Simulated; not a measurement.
Starting geometry of a relaxation of a model of amorphous Si$_{30}$N$_{41}$B, as a machine-learned potential (CHGNet) left it. It is a model cell: composition and starting density were chosen by hand, and all elements were melted together.

```yaml
crystal:
  lattice:
    - [9.32994, 0.00000, 0.00000]
    - [0.00000, 9.32994, 0.00000]
    - [0.00000, 0.00000, 9.32994]
  atoms:
    - { symbol: Si, position: [0.97749, 0.87333, 0.48446] }
    - { symbol: Si, position: [0.70009, 0.92572, 0.21652] }
    - { symbol: Si, position: [0.54194, 0.71075, 0.01982] }
    - { symbol: Si, position: [0.25542, 0.88947, 0.96816] }
    - { symbol: Si, position: [0.75738, 0.65072, 0.29176] }
    - { symbol: Si, position: [0.94865, 0.61189, 0.54477] }
    - { symbol: Si, position: [0.66382, 0.41659, 0.33583] }
    - { symbol: Si, position: [0.19414, 0.72554, 0.26194] }
    - { symbol: Si, position: [0.51292, 0.20977, 0.77595] }
    - { symbol: Si, position: [0.96715, 0.41063, 0.18697] }
    - { symbol: Si, position: [0.18320, 0.72590, 0.74666] }
    - { symbol: Si, position: [0.83577, 0.93907, 0.94494] }
    - { symbol: Si, position: [0.35876, 0.95178, 0.62524] }
    - { symbol: Si, position: [0.15562, 0.35958, 0.38489] }
    - { symbol: Si, position: [0.87251, 0.16811, 0.40023] }
    - { symbol: Si, position: [0.52489, 0.05246, 0.02344] }
    - { symbol: Si, position: [0.40990, 0.26498, 0.14377] }
    - { symbol: Si, position: [0.59715, 0.89261, 0.76131] }
    - { symbol: Si, position: [0.38664, 0.51047, 0.21218] }
    - { symbol: Si, position: [0.01967, 0.95958, 0.18390] }
    - { symbol: Si, position: [0.71670, 0.39025, 0.63644] }
    - { symbol: Si, position: [0.83499, 0.11526, 0.71366] }
    - { symbol: Si, position: [0.94535, 0.39111, 0.86577] }
    - { symbol: Si, position: [0.45033, 0.52073, 0.83218] }
    - { symbol: Si, position: [0.38544, 0.96159, 0.29053] }
    - { symbol: Si, position: [0.19039, 0.40941, 0.66098] }
    - { symbol: Si, position: [0.05918, 0.17560, 0.94085] }
    - { symbol: Si, position: [0.77151, 0.64602, 0.80402] }
    - { symbol: Si, position: [0.01378, 0.67691, 0.02249] }
    - { symbol: Si, position: [0.50548, 0.73056, 0.43454] }
    - { symbol: N, position: [0.39084, 0.12907, 0.67145] }
    - { symbol: N, position: [0.44383, 0.09372, 0.18533] }
    - { symbol: N, position: [0.64956, 0.07580, 0.74589] }
    - { symbol: N, position: [0.70081, 0.01610, 0.05108] }
    - { symbol: N, position: [0.90753, 0.57115, 0.90911] }
    - { symbol: N, position: [0.14574, 0.04910, 0.04908] }
    - { symbol: N, position: [0.25388, 0.89461, 0.76121] }
    - { symbol: N, position: [0.83345, 0.29978, 0.74419] }
    - { symbol: N, position: [0.41627, 0.57189, 0.03255] }
    - { symbol: N, position: [0.59768, 0.63139, 0.85879] }
    - { symbol: N, position: [0.31612, 0.02735, 0.45486] }
    - { symbol: N, position: [0.96192, 0.31043, 0.03164] }
    - { symbol: N, position: [0.67794, 0.74368, 0.14749] }
    - { symbol: N, position: [0.00393, 0.27812, 0.32134] }
    - { symbol: N, position: [0.55349, 0.88861, 0.33904] }
    - { symbol: N, position: [0.85613, 0.02650, 0.27314] }
    - { symbol: N, position: [0.11457, 0.32261, 0.81142] }
    - { symbol: N, position: [0.49921, 0.82433, 0.61090] }
    - { symbol: N, position: [0.04292, 0.75312, 0.62151] }
    - { symbol: N, position: [0.76840, 0.83145, 0.80589] }
    - { symbol: N, position: [0.80603, 0.48243, 0.23738] }
    - { symbol: N, position: [0.54686, 0.38569, 0.72540] }
    - { symbol: N, position: [0.90684, 0.04872, 0.54702] }
    - { symbol: N, position: [0.93906, 0.06062, 0.85379] }
    - { symbol: N, position: [0.26181, 0.36528, 0.21809] }
    - { symbol: N, position: [0.93250, 0.83994, 0.06844] }
    - { symbol: N, position: [0.34415, 0.64160, 0.34928] }
    - { symbol: N, position: [0.87238, 0.72849, 0.41630] }
    - { symbol: N, position: [0.79848, 0.55788, 0.64388] }
    - { symbol: N, position: [0.52348, 0.38192, 0.22853] }
    - { symbol: N, position: [0.61873, 0.58982, 0.40331] }
    - { symbol: N, position: [0.29256, 0.55981, 0.72886] }
    - { symbol: N, position: [0.09416, 0.87139, 0.33394] }
    - { symbol: N, position: [0.07143, 0.59042, 0.17818] }
    - { symbol: N, position: [0.29999, 0.84339, 0.15669] }
    - { symbol: N, position: [0.47493, 0.88589, 0.93613] }
    - { symbol: N, position: [0.72819, 0.29488, 0.46516] }
    - { symbol: N, position: [0.08005, 0.48157, 0.51911] }
    - { symbol: N, position: [0.15689, 0.73387, 0.92870] }
    - { symbol: N, position: [0.25773, 0.29668, 0.52290] }
    - { symbol: N, position: [0.46556, 0.21459, 0.95678] }
    - { symbol: B, position: [0.32441, 0.16076, 0.53839] }
```

Level of theory: PBE, scalar-relativistic without spin-orbit coupling (plane waves to 420 eV, PAW). Sampling: the zone centre alone; Fermi-Dirac width 0.02 eV; no spin polarisation. The cell may change its shape at fixed volume.

Bonds are counted up to Si-Si 2.60 Å, Si-N 2.16 Å, Si-B 2.28 Å, N-N 1.70 Å, N-B 1.86 Å, B-B 1.97 Å. Two cations that share two anions don't count as bonded, nor two that share one unless they lie closer than Si-Si 2.38 Å, Si-B 2.09 Å, B-B 1.80 Å.

**Question.** What does the relaxation do?

**Answer.** The energy falls by 37 meV/atom in 12 steps, and the largest force component goes from 0.99 to 0.011 eV/Å. The run converged. Stress components of up to 3.2 GPa stay. Mean coordination at one set of cut-offs (metal atoms count anions alone where O, N, F or Cl are present): Si 4.03 to 4.03, N 3.02 to 3.02, B 3.00 to 3.00.

**Question.** Which 12 atoms move most, and how (Å, apart from the cell's own change and a common shift)?

**Answer.** 
| atom | dx | dy | dz |
|---|---|---|---|
| N40 | -0.08 | 0.15 | -0.14 |
| N41 | -0.07 | -0.15 | 0.08 |
| N57 | -0.02 | 0.16 | -0.01 |
| Si18 | 0.00 | -0.14 | 0.03 |
| N70 | 0.10 | -0.06 | -0.09 |
| N43 | 0.10 | -0.08 | -0.06 |
| N47 | -0.01 | -0.07 | -0.12 |
| N63 | -0.08 | 0.10 | -0.05 |
| N33 | -0.02 | -0.07 | 0.10 |
| N51 | 0.06 | -0.08 | 0.06 |
| N44 | 0.05 | -0.10 | -0.04 |
| Si14 | 0.03 | -0.10 | 0.00 |
